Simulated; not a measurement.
## A computed series for SiC: element substitutions

The reference is SiC in the wurtzite structure (space group P6_3mc, No. 186; a = 3.075 Å, c = 5.049 Å).

Each row replaces one element on all its sites; cell and atoms are relaxed.

Level of theory: r2SCAN, without spin-orbit coupling, earlier PAW set.

Before the change:

The volume per atom is 10.34 Å³.

Question: The aim is a volume per atom between 17.61 Å³ and 19.08 Å³. Which of these changes reaches it?
A) C → S
B) Si → Pb
C) C → Be

Answer: B, Si → Pb. It gives 18.57 Å³; C → Be gives 15.17 Å³; C → S gives 23.39 Å³. Changes not listed may reach it too

Stability against distortions was not tested. As relaxed here, BeSi, SiS and PbC are hypothetical phases, not in the database extracts checked. All final runs are without spin polarisation. BeSi (to P6_3/mmc) and SiS changed shape or symmetry markedly on relaxing and may have left the parent's structure type.
